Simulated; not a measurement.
Density of states of Lu (P1, 4 atoms in the cell).

```
CELL_PARAMETERS angstrom
      3.49264     0.00000     0.00000
     -1.74632     3.02471     0.00000
      0.00000     0.00000    11.23759
ATOMIC_POSITIONS crystal
  Lu 0.01781 0.00441 0.99816
  Lu 0.00877 0.00561 0.49954
  Lu 0.32055 0.66643 0.25087
  Lu 0.65287 0.32356 0.75144
```

Method of the run: PBEsol, default PAW files made with PBE (plane waves).

SCF settings: basis.ecutwfc = 420 eV; kpoints.mp_grid.grid = 8 8 2; hamiltonian.xc = pbesol; hamiltonian.pseudopotentials = {kind: paw} (the program's default PAW files); scf.occupations.method = fermi_dirac; scf.occupations.width = 0.1 eV. Keys of the DOS step: output.dos.nscf_kmesh.grid = 12 12 3; output.dos.method = {smearing: {sigma: 0.1}} eV.

The starting cell was generated: these elements placed on a structure prototype, without a prior relaxation; it need not be a known phase or ordering of this composition. Its atoms were displaced at random from the sites of space group no. 194. Spin-orbit coupling is off.

Total DOS (both spins), as means of the tabulated values in each energy bin; the zero is the program's Fermi level or highest filled level, and the curve is cut to this window:

```
E (eV) | states/eV/cell
    -7.75 |  0.00
    -7.25 |  0.00
    -6.75 |  0.00
    -6.25 |  0.01
    -5.75 |  0.23
    -5.25 | ########### 30.3
    -4.75 | ############################## 82.8
    -4.25 |  0.83
    -3.75 |  0.94
    -3.25 |  1.33
    -2.75 | # 1.68
    -2.25 | # 2.89
    -1.75 | # 2.62
    -1.25 | # 2.77
    -0.75 | # 3.13
    -0.25 | ## 6.43
     0.25 | ## 5.80
     0.75 | ## 5.26
```

Around zero the curve holds about 6.7 states/eV/cell.

Keys are those of the program.
